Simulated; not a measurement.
# Point-defect migration in chalcopyrite CuInS2

Some mobile defects of chalcopyrite CuInS2. The numbers are results of PBE, PAW (plane waves to 420 eV), not measurements.

Barriers are those of the lowest checked hop between equivalent sites, from the lowest site run (climbing-image NEB, static, fixed cells, no finite-size terms; on the finer meshes named, energies are single points at the band's geometries). One hop need not carry long-range diffusion, and untried routes could be lower. Saddle orders were checked for a part of the study's bands only and are not shown. Vacancies start on their lattice site; split forms were not set up. Charge states are imposed. PBE nearly closes this host's gap; the shifted k-meshes leave out Γ and so show a wider one (0.95 eV), which keeps the imposed charges on the defects.

```csv
Defect,Route,Hop (Å),Direction in the unit cell,Neighbours at the saddle,Cell,Barrier (eV)
"interstitial H, charge +1",H moves farthest,1.83,"(0.00, 0.23, -0.12)",S at 1.36 Å,"64 sites, 2×2×2 shifted",0.52
"In vacancy, charge -3",a nearby In jumps into the vacancy,3.58,"(0.00, -0.45, -0.23)","Cu at 2.96, Cu at 2.98; S at 2.41, 2 S at 2.64, S at 3.07, S at 3.13 Å","64 sites, 2×2×2 shifted",0.64
"Cu vacancy, charge -1",a nearby Cu jumps into the vacancy,3.93,"(-0.50, 0.00, 0.25)","In at 2.82; S at 2.20, S at 2.36, S at 2.39 Å","64 sites, 2×2×2 shifted",1.13
```
